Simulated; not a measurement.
BeO: response to strain

Take BeO in the wurtzite structure (space group P6_3mc, No. 186; a = 2.712 Å, c = 4.405 Å) as the base. Axes: x lies along a and z along c of the hexagonal cell.

Strains are applied to the cell and any free atomic positions relax.

Calculations: PBE (PAW; 420 eV plane waves; without spin-orbit coupling).

Candidates:
(a) uniaxial strain ε_xx = +2.69 %
(b) uniaxial strain ε_xx = +2.05 %
(c) strain tensor (xx, yy, zz, yz, xz, xy) = (+0.55, −1.83, +1.37, −0.29, +0.07, +1.62) %
(d) isotropic strain −2.21 %

Notes on the quantities. energy relative to the base: free energy F.

**Question.** Order them by energy relative to the base, lowest first.

**Answer.** (b) uniaxial strain ε_xx = +2.05 % (+3.8 meV/atom), (a) uniaxial strain ε_xx = +2.69 % (+6.4 meV/atom), (c) strain tensor (xx, yy, zz, yz, xz, xy) = (+0.55, −1.83, +1.37, −0.29, +0.07, +1.62) % (+8.2 meV/atom), (d) isotropic strain −2.21 % (+21 meV/atom)

Stability against distortions was not tested.
